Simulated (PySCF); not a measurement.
PySCF 2.14.0, unrestricted R2SCAN/def2-svp, df: Fe(OH)(fmdH)(NH3)2 ([NH3]->[Fe]1(<-[NH3])([OH])[NH]C=[NH]->1), charge 0, multiplicity 5, 17 atoms. The geometry is a generated start, not checked to be a minimum at this level.

```json
{
 "task": "energy",
 "method": "r2scan",
 "basis": "def2-svp",
 "two_electron_scheme": "density fitting",
 "mol.max_memory": "3000 MB",
 "mf.max_cycle": "100",
 "mf.init_guess": "minao (default)",
 "mf.DIIS": "CDIIS (default)",
 "mf.diis_space": "8 (default)",
 "mf.conv_tol": "1e-09 (default)",
 "mf.grids.level": "3 (default)",
 "basis_functions": "165",
 "grid_points": "202792"
}
```

```xyz
17

Fe     0.6220     0.0272     0.0393
O      2.4594     0.4000     0.3870
H      3.2795     0.7659     0.7060
C     -1.1767     1.3590     1.4692
N     -0.9468     0.0961     1.7382
N     -0.9115     1.7981     0.2636
H     -1.6147     2.0306     2.2331
H     -1.1578    -0.1562     2.6954
H     -1.0813     2.7925     0.1553
N      0.3015    -2.4357     0.0639
H     -0.1097    -2.9327    -0.7153
H     -0.3135    -2.5170     0.8647
H      1.1882    -2.8652     0.2938
N     -0.0419     0.2961    -2.3309
H     -0.7244     1.0119    -2.0960
H     -0.4826    -0.4005    -2.9171
H      0.7104     0.7298    -2.8501
```

Charge 0 and multiplicity 5 are set for this test and not shown to be the ground state.

One run each on 2 threads, 1 BLAS thread. Values of level_shift (Hartree) tried: 0 (default), 0.1, 0.3, 1.

Q: Which value of level_shift (Hartree) needs the fewest Fock builds, and what happens away from it?

A: Fewest Fock builds: 0 (default) with 35. The count rises to 77 at 0.3. The run ends without SCF convergence in 100 cycles at 1.

```json
[
 {"level_shift (Hartree)": "0 (default)", "Fock builds": "35", "end": "same solution"},
 {"level_shift (Hartree)": "0.1", "Fock builds": "47", "end": "same solution"},
 {"level_shift (Hartree)": "0.3", "Fock builds": "77", "end": "same solution"},
 {"level_shift (Hartree)": "1", "Fock builds": "101", "end": "no convergence"}
]
```
